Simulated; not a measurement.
## Σ33 (118) [1-10] symmetric tilt, annealed from start 1, in Si (diamond structure)

Prepared with modified Tersoff potential of Kumagai et al. (Si.tersoff.mod) (LAMMPS): 40 ps at 1250 K, cooling over 40 ps and minimisation with the cell free along the normal, at the potential's lattice parameter; then scaled to the PBE one. Geometry as solved with the unnamed code with PBE, support functions at accuracy medium on the grid of 420 eV.

```xyz
624
Lattice="31.42 0.00 0.00 0.00 15.47 0.00 0.00 0.00 26.66" Properties=species:S:1:pos:R:3 pbc="T T T"
Si    29.45     0.15     1.50
Si    13.53     2.72     0.80
Si    11.91     1.90     2.37
Si     9.99     1.38     1.09
Si     8.22     1.81     2.71
Si     6.03     1.99     1.76
Si     4.26     1.99     3.34
Si     2.07     2.02     2.31
Si     0.45     2.02     4.00
Si    27.27     0.79     0.82
Si    25.66     0.23     2.47
Si    23.61     0.76     1.42
Si    21.83     0.14     2.90
Si    19.66     0.11     1.89
Si    18.08     0.07     3.70
Si    15.86     0.07     2.82
Si    14.28     0.00     4.61
Si    12.14    15.41     3.67
Si    10.44    15.47     5.35
Si     8.40    15.38     4.13
Si     6.68    -0.01     5.78
Si     4.54     0.04     4.68
Si     2.84     0.05     6.30
Si     0.69     0.04     5.25
Si    30.40     0.04     6.83
Si    29.78     2.03     2.92
Si    28.11     2.03     4.66
Si    25.91     2.03     3.93
Si    24.14     2.02     5.48
Si    22.03     2.02     4.35
Si    20.46     2.00     6.10
Si    18.32     1.97     5.11
Si    16.67     1.96     6.81
Si    14.48     1.97     5.92
Si    12.84     1.99     7.66
Si    10.63     1.93     6.77
Si     8.94     1.95     8.49
Si     6.92     1.94     7.17
Si     5.19     1.99     8.78
Si     3.10     2.00     7.62
Si     1.29     2.02     9.10
Si    28.26     0.05     5.91
Si    26.60     0.06     7.64
Si    24.41     0.06     6.76
Si    22.80     0.05     8.52
Si    20.73     0.05     7.41
Si    19.07     0.06     9.10
Si    16.90     0.06     8.21
Si    15.29     0.07     9.97
Si    13.12     0.05     8.98
Si    11.53     0.07    10.74
Si     9.20     0.06     9.95
Si     7.34     0.09    11.59
Si     5.41     0.08    10.17
Si     3.51     0.09    11.54
Si     1.51     0.10    10.40
Si     0.01     0.12    12.17
Si    30.65     2.02     8.01
Si    29.09     2.02     9.69
Si    26.86     2.03     8.91
Si    25.19     2.03    10.59
Si    23.00     2.03     9.81
Si    21.37     2.03    11.58
Si    19.34     2.01    10.40
Si    17.82     2.04    12.19
Si    15.68     2.08    11.19
Si    14.08     2.67    12.80
Si    11.88     2.02    12.09
Si    10.88     1.35    14.14
Si     7.10     2.02    13.03
Si     3.20     2.02    12.84
Si     0.90     2.03    13.57
Si    29.35     0.18    11.10
Si    27.77     0.82    12.65
Si    25.57     0.23    12.03
Si    24.63     0.80    14.13
Si    21.03     0.11    12.95
Si    18.69     0.10    13.61
Si     5.81     0.08    26.91
Si     1.73     0.09     0.99
Si    19.46     2.05    26.95
Si    15.68     2.06     1.50
Si    29.45     3.91     1.50
Si    13.50     5.20     0.84
Si    11.92     5.82     2.51
Si    10.35     5.34    26.12
Si     8.12     5.84     2.88
Si     5.99     5.89     1.80
Si     4.22     5.86     3.37
Si     2.03     5.90     2.31
Si     0.35     5.92     3.93
Si    27.27     3.27     0.82
Si    25.65     3.82     2.47
Si    23.61     3.31     1.42
Si    21.82     3.91     2.91
Si    19.63     3.95     1.93
Si    18.15     3.94     3.82
Si    15.99     3.94     2.91
Si    14.26     3.89     4.56
Si    12.01     3.83     3.77
Si    10.38     3.88     5.45
Si     8.41     3.81     4.11
Si     6.69     3.88     5.77
Si     4.54     3.92     4.69
Si     2.84     3.95     6.31
Si     0.69     3.99     5.26
Si    30.40     4.01     6.83
Si    29.64     5.90     2.82
Si    28.00     5.91     4.54
Si    25.83     5.90     3.62
Si    24.19     5.91     5.35
Si    22.11     5.90     4.21
Si    20.52     5.92     6.02
Si    18.34     5.92     5.10
Si    16.71     5.87     6.83
Si    14.53     5.79     5.96
Si    12.85     5.83     7.68
Si    10.64     5.83     6.79
Si     8.95     5.86     8.50
Si     6.90     5.80     7.22
Si     5.18     5.84     8.83
Si     3.10     5.87     7.66
Si     1.29     5.88     9.15
Si    28.26     4.01     5.91
Si    26.60     3.99     7.64
Si    24.41     3.99     6.76
Si    22.79     4.00     8.51
Si    20.71     3.98     7.38
Si    19.08     3.95     9.09
Si    16.96     3.91     8.09
Si    15.35     3.93     9.79
Si    13.06     3.91     9.07
Si    11.32     3.94    10.81
Si     9.11     3.91     9.90
Si     7.31     3.95    11.59
Si     5.38     3.91    10.18
Si     3.49     3.94    11.54
Si     1.49     3.93    10.40
Si     0.00     3.93    12.18
Si    30.60     5.88     8.20
Si    29.02     5.87     9.92
Si    26.82     5.89     9.07
Si    25.23     5.88    10.88
Si    23.05     5.88     9.95
Si    21.36     5.89    11.63
Si    19.33     5.87    10.44
Si    17.81     5.87    12.23
Si    15.67     5.79    11.20
Si    14.08     5.23    12.81
Si    11.87     5.87    12.10
Si    10.88     6.61    14.15
Si     7.10     5.90    13.03
Si     3.20     5.89    12.83
Si     0.91     5.90    13.57
Si    29.35     3.86    11.09
Si    27.77     3.24    12.65
Si    25.58     3.83    12.03
Si    24.63     3.28    14.13
Si    21.03     3.95    12.96
Si    18.69     3.96    13.63
Si     5.83     3.97    26.90
Si     1.73     3.96     0.98
Si    19.45     5.90    26.97
Si    15.67     5.84     1.53
Si    29.45     7.89     1.50
Si    13.50    10.45     0.87
Si    11.96     9.66     2.54
Si     9.92     8.96     1.56
Si     8.11     9.59     2.95
Si     6.00     9.73     1.81
Si     4.23     9.73     3.38
Si     2.05     9.75     2.33
Si     0.44     9.76     4.02
Si    27.27     8.53     0.81
Si    25.66     7.98     2.47
Si    23.62     8.50     1.42
Si    21.83     7.89     2.90
Si    19.66     7.85     1.89
Si    18.09     7.82     3.71
Si    15.87     7.81     2.84
Si    14.39     7.77     4.71
Si    12.27     7.73     3.84
Si    10.44     7.76     5.41
Si     8.30     7.70     4.34
Si     6.60     7.75     5.93
Si     4.51     7.79     4.72
Si     2.81     7.80     6.33
Si     0.64     7.82     5.33
Si    30.36     7.83     6.96
Si    29.77     9.76     2.94
Si    28.11     9.76     4.68
Si    25.91     9.76     3.94
Si    24.15     9.76     5.50
Si    22.05     9.76     4.36
Si    20.49     9.74     6.13
Si    18.34     9.70     5.14
Si    16.73     9.70     6.88
Si    14.56     9.71     6.02
Si    12.85     9.73     7.70
Si    10.64     9.67     6.84
Si     8.94     9.69     8.53
Si     6.88     9.69     7.27
Si     5.15     9.73     8.85
Si     3.07     9.74     7.66
Si     1.26     9.75     9.15
Si    28.25     7.80     5.95
Si    26.62     7.81     7.70
Si    24.43     7.81     6.80
Si    22.87     7.83     8.61
Si    20.78     7.81     7.46
Si    19.09     7.79     9.12
Si    16.92     7.78     8.23
Si    15.30     7.80     9.98
Si    13.12     7.78     9.00
Si    11.54     7.80    10.75
Si     9.20     7.78     9.96
Si     7.34     7.81    11.59
Si     5.41     7.79    10.18
Si     3.51     7.82    11.54
Si     1.51     7.82    10.41
Si     0.05     7.80    12.21
Si    30.52     9.76     8.32
Si    28.97     9.76    10.15
Si    26.89     9.76     9.03
Si    25.47     9.77    10.90
Si    23.20     9.76    10.01
Si    21.40     9.76    11.61
Si    19.37     9.75    10.41
Si    17.85     9.77    12.20
Si    15.70     9.81    11.20
Si    14.09    10.41    12.80
Si    11.89     9.75    12.09
Si    10.88     9.08    14.14
Si     7.11     9.75    13.03
Si     3.20     9.76    12.83
Si     0.91     9.76    13.57
Si    29.30     7.69    11.38
Si    27.89     7.09    13.17
Si    25.75     7.76    12.25
Si    24.66     8.54    14.21
Si    21.04     7.84    12.97
Si    18.69     7.84    13.62
Si     5.82     7.83    26.90
Si     1.74     7.83     0.98
Si    19.46     9.78    26.95
Si    15.67     9.79     1.52
Si    29.45    11.64     1.49
Si    13.51    12.92     0.85
Si    11.88    13.33     2.49
Si     9.94    12.78     1.23
Si     8.17    13.36     2.78
Si     6.00    13.57     1.80
Si     4.22    13.57     3.36
Si     2.03    13.60     2.31
Si     0.36    13.59     3.93
Si    27.27    11.00     0.81
Si    25.65    11.55     2.47
Si    23.61    11.04     1.42
Si    21.83    11.63     2.91
Si    19.63    11.68     1.93
Si    18.16    11.66     3.83
Si    16.00    11.66     2.92
Si    14.34    11.61     4.65
Si    12.11    11.54     3.94
Si    10.38    11.61     5.52
Si     8.35    11.54     4.27
Si     6.63    11.61     5.88
Si     4.52    11.65     4.73
Si     2.81    11.68     6.34
Si     0.64    11.69     5.33
Si    30.36    11.68     6.96
Si    29.64    13.62     2.82
Si    28.00    13.62     4.54
Si    25.83    13.62     3.62
Si    24.19    13.62     5.35
Si    22.11    13.62     4.21
Si    20.53    13.61     6.02
Si    18.35    13.63     5.10
Si    16.71    13.62     6.83
Si    14.53    13.55     5.97
Si    12.86    13.57     7.68
Si    10.64    13.58     6.80
Si     8.95    13.61     8.51
Si     6.90    13.58     7.22
Si     5.18    13.61     8.82
Si     3.10    13.61     7.66
Si     1.29    13.63     9.15
Si    28.25    11.73     5.96
Si    26.62    11.71     7.70
Si    24.43    11.72     6.80
Si    22.87    11.69     8.59
Si    20.77    11.69     7.43
Si    19.10    11.69     9.11
Si    16.98    11.67     8.11
Si    15.37    11.67     9.80
Si    13.07    11.66     9.08
Si    11.33    11.68    10.82
Si     9.11    11.66     9.91
Si     7.32    11.69    11.60
Si     5.38    11.68    10.19
Si     3.49    11.69    11.54
Si     1.50    11.69    10.41
Si     0.05    11.72    12.21
Si    30.60    13.64     8.20
Si    29.02    13.65     9.92
Si    26.82    13.64     9.07
Si    25.23    13.65    10.88
Si    23.05    13.64     9.96
Si    21.36    13.63    11.63
Si    19.34    13.62    10.44
Si    17.81    13.61    12.23
Si    15.67    13.54    11.20
Si    14.08    12.97    12.81
Si    11.87    13.61    12.10
Si    10.88    14.34    14.15
Si     7.10    13.64    13.03
Si     3.20    13.63    12.83
Si     0.91    13.62    13.57
Si    29.30    11.83    11.38
Si    27.89    12.45    13.17
Si    25.75    11.77    12.25
Si    24.66    11.01    14.21
Si    21.05    11.68    12.98
Si    18.70    11.70    13.64
Si     5.80    11.69    26.90
Si     1.73    11.68     0.97
Si    19.45    13.64    26.97
Si    15.67    13.56     1.53
Si    31.05     0.11    26.37
Si    12.56     2.27    25.37
Si    10.37     2.89    26.03
Si     8.80     2.26    24.45
Si     6.72     2.08    25.51
Si     5.22     2.06    23.73
Si     3.22     2.04    24.87
Si     1.33     2.04    23.50
Si    26.27     0.10    25.43
Si    24.07    14.92    26.13
Si    22.47     0.05    24.53
Si    20.33     0.10    25.54
Si    18.80     0.13    23.75
Si    16.78     0.12    24.94
Si    15.10     0.19    23.24
Si    12.93     0.23    24.19
Si    11.34     0.19    22.38
Si     9.13     0.29    23.21
Si     7.57     0.20    21.47
Si     5.46     0.14    22.45
Si     3.65     0.13    20.96
Si     1.55     0.13    22.12
Si    31.24     0.14    20.50
Si    30.81     2.03    24.91
Si    28.94     2.04    23.26
Si    26.62     2.04    24.07
Si    25.04     2.04    22.31
Si    22.87     2.04    23.29
Si    21.25     2.05    21.53
Si    19.08     2.06    22.43
Si    17.44     2.09    20.72
Si    15.36     2.11    21.84
Si    13.75     2.11    20.09
Si    11.55     2.10    20.98
Si     9.90     2.10    19.25
Si     7.75     2.12    20.16
Si     6.03     2.09    18.59
Si     3.88     2.07    19.63
Si     2.19     2.05    18.00
Si    29.21     0.11    21.82
Si    27.52     0.09    20.10
Si    25.31     0.09    20.99
Si    23.67     0.12    19.25
Si    21.48     0.15    20.14
Si    19.83     0.12    18.44
Si    17.69     0.12    19.43
Si    16.11     0.13    17.68
Si    14.01     0.15    18.80
Si    12.24     0.13    17.26
Si    10.03     0.14    17.97
Si     8.36     0.12    16.24
Si     6.27     0.13    17.32
Si     4.66     0.10    15.64
Si     2.47     0.10    16.67
Si     0.69     0.07    15.10
Si     0.02     2.04    19.04
Si    29.71     2.04    17.35
Si    27.77     2.04    18.74
Si    26.18     2.04    17.02
Si    23.93     2.04    17.87
Si    22.17     2.04    16.23
Si    19.99     2.06    17.11
Si    18.49     2.03    15.23
Si    16.31     2.01    16.23
Si    14.54     1.38    14.75
Si    12.49     1.92    15.80
Si     8.70     2.00    14.82
Si     4.99     2.04    14.32
Si    29.92    15.45    16.04
Si    28.16    14.87    14.44
Si    26.25     0.04    15.70
Si    22.47     0.15    14.84
Si     3.52     0.11    26.17
Si    17.12     2.05    26.29
Si    31.05     3.95    26.36
Si    12.53     5.89    25.45
Si     9.92     6.49     1.47
Si     8.81     5.98    24.51
Si     6.71     5.91    25.52
Si     5.23     5.93    23.73
Si     3.24     5.90    24.87
Si     1.34     5.89    23.52
Si    26.28     3.97    25.43
Si    24.07     4.62    26.14
Si    22.47     4.04    24.53
Si    20.34     3.99    25.55
Si    18.81     3.98    23.76
Si    16.78     3.99    24.94
Si    15.14     4.04    23.20
Si    12.94     4.10    23.98
Si    11.28     4.06    22.28
Si     9.06     4.13    23.09
Si     7.48     4.06    21.42
Si     5.41     4.00    22.46
Si     3.61     3.99    20.97
Si     1.52     3.96    22.13
Si    31.23     3.95    20.50
Si    30.84     5.89    24.94
Si    29.05     5.89    23.26
Si    26.83     5.90    24.15
Si    25.09     5.89    22.41
Si    22.79     5.90    23.13
Si    21.18     5.89    21.43
Si    19.06     5.90    22.43
Si    17.39     5.95    20.76
Si    15.31     5.99    21.89
Si    13.73     5.95    20.11
Si    11.53     6.01    20.99
Si     9.89     5.95    19.26
Si     7.77     6.01    20.22
Si     6.06     5.95    18.62
Si     3.90     5.92    19.65
Si     2.19     5.92    18.04
Si    29.20     3.96    21.82
Si    27.51     3.98    20.10
Si    25.30     3.99    20.99
Si    23.66     3.96    19.25
Si    21.47     3.95    20.14
Si    19.81     4.00    18.43
Si    17.63     4.03    19.35
Si    16.04     4.01    17.54
Si    13.96     4.03    18.69
Si    12.32     4.00    16.95
Si    10.16     4.02    17.89
Si     8.51     3.99    16.16
Si     6.37     4.02    17.27
Si     4.69     3.99    15.64
Si     2.49     3.99    16.68
Si     0.71     4.00    15.10
Si     0.07     5.91    19.18
Si    29.78     5.93    17.56
Si    27.71     5.92    18.72
Si    25.97     5.94    17.07
Si    23.82     5.93    17.96
Si    22.28     5.91    16.15
Si    20.08     5.93    17.07
Si    18.52     5.93    15.25
Si    16.33     5.99    16.24
Si    14.54     6.58    14.75
Si    12.50     6.08    15.81
Si     8.70     5.97    14.83
Si     5.00     5.92    14.31
Si    29.93     4.10    16.04
Si    28.17     4.67    14.44
Si    26.26     4.04    15.70
Si    22.47     3.93    14.84
Si     3.53     3.97    26.17
Si    17.11     5.91    26.30
Si    31.05     7.84    26.36
Si    12.39    10.03    25.52
Si    10.23    10.49    26.50
Si     8.82    10.03    24.69
Si     6.66     9.81    25.53
Si     5.21     9.80    23.73
Si     3.21     9.77    24.87
Si     1.32     9.78    23.51
Si    26.27     7.83    25.43
Si    24.07     7.18    26.13
Si    22.46     7.77    24.53
Si    20.32     7.83    25.54
Si    18.79     7.85    23.75
Si    16.77     7.85    24.95
Si    15.02     7.92    23.31
Si    12.82     7.97    24.28
Si    11.31     7.93    22.42
Si     9.17     8.02    23.39
Si     7.62     7.94    21.59
Si     5.47     7.87    22.48
Si     3.66     7.86    20.99
Si     1.58     7.83    22.18
Si    31.28     7.83    20.61
Si    30.80     9.77    24.92
Si    28.94     9.77    23.28
Si    26.61     9.77    24.08
Si    25.02     9.78    22.33
Si    22.85     9.78    23.32
Si    21.22     9.79    21.57
Si    19.05     9.80    22.46
Si    17.39     9.84    20.77
Si    15.29     9.87    21.93
Si    13.73     9.86    20.13
Si    11.54     9.85    21.03
Si     9.90     9.85    19.29
Si     7.80     9.88    20.30
Si     6.09     9.84    18.67
Si     3.93     9.81    19.68
Si     2.23     9.79    18.07
Si    29.22     7.83    21.86
Si    27.51     7.81    20.17
Si    25.29     7.82    21.03
Si    23.59     7.82    19.35
Si    21.42     7.86    20.20
Si    19.81     7.86    18.46
Si    17.67     7.88    19.45
Si    16.11     7.87    17.69
Si    14.00     7.90    18.82
Si    12.24     7.88    17.27
Si    10.03     7.90    17.98
Si     8.37     7.87    16.25
Si     6.29     7.90    17.34
Si     4.68     7.86    15.66
Si     2.50     7.86    16.71
Si     0.74     7.86    15.15
Si     0.16     9.78    19.30
Si    29.88     9.77    17.73
Si    27.77     9.77    18.88
Si    25.95     9.77    17.39
Si    23.75     9.78    18.07
Si    22.15     9.78    16.27
Si    19.97     9.79    17.13
Si    18.49     9.76    15.24
Si    16.31     9.74    16.23
Si    14.53     9.12    14.75
Si    12.49     9.66    15.80
Si     8.70     9.74    14.82
Si     5.00     9.78    14.31
Si    30.07     7.91    16.30
Si    28.26     8.56    14.94
Si    26.21     8.00    15.93
Si    22.48     7.90    14.86
Si     3.53     7.84    26.16
Si    17.11     9.79    26.29
Si    31.05    11.69    26.36
Si    12.46    13.83    25.56
Si    10.29    14.53    26.42
Si     8.85    13.95    24.65
Si     6.71    13.70    25.53
Si     5.23    13.69    23.74
Si     3.24    13.66    24.87
Si     1.34    13.68    23.51
Si    26.27    11.72    25.43
Si    24.07    12.37    26.14
Si    22.47    11.79    24.53
Si    20.33    11.74    25.55
Si    18.80    11.74    23.77
Si    16.77    11.74    24.95
Si    15.02    11.81    23.31
Si    12.78    11.90    24.14
Si    11.26    11.82    22.34
Si     9.13    11.94    23.35
Si     7.57    11.83    21.59
Si     5.44    11.75    22.49
Si     3.63    11.74    21.00
Si     1.56    11.73    22.19
Si    31.27    11.73    20.61
Si    30.84    13.65    24.94
Si    29.06    13.66    23.26
Si    26.83    13.65    24.15
Si    25.09    13.66    22.41
Si    22.79    13.66    23.13
Si    21.19    13.68    21.43
Si    19.06    13.66    22.43
Si    17.39    13.67    20.76
Si    15.31    13.70    21.89
Si    13.73    13.67    20.11
Si    11.53    13.73    20.99
Si     9.89    13.67    19.26
Si     7.77    13.70    20.23
Si     6.06    13.66    18.63
Si     3.90    13.65    19.65
Si     2.19    13.65    18.04
Si    29.21    11.72    21.86
Si    27.51    11.74    20.17
Si    25.29    11.74    21.03
Si    23.58    11.74    19.35
Si    21.41    11.71    20.20
Si    19.79    11.74    18.45
Si    17.61    11.75    19.36
Si    16.03    11.74    17.55
Si    13.95    11.75    18.70
Si    12.32    11.73    16.96
Si    10.16    11.75    17.90
Si     8.52    11.73    16.16
Si     6.39    11.73    17.28
Si     4.71    11.71    15.66
Si     2.52    11.71    16.71
Si     0.75    11.68    15.15
Si     0.07    13.64    19.18
Si    29.78    13.62    17.56
Si    27.71    13.63    18.72
Si    25.97    13.61    17.07
Si    23.82    13.62    17.96
Si    22.28    13.64    16.15
Si    20.08    13.66    17.07
Si    18.52    13.66    15.25
Si    16.33    13.72    16.23
Si    14.54    14.31    14.75
Si    12.50    13.81    15.81
Si     8.70    13.70    14.83
Si     5.00    13.64    14.31
Si    30.08    11.63    16.30
Si    28.27    10.99    14.94
Si    26.21    11.55    15.93
Si    22.49    11.65    14.87
Si     3.52    11.71    26.15
Si    17.11    13.65    26.30
```
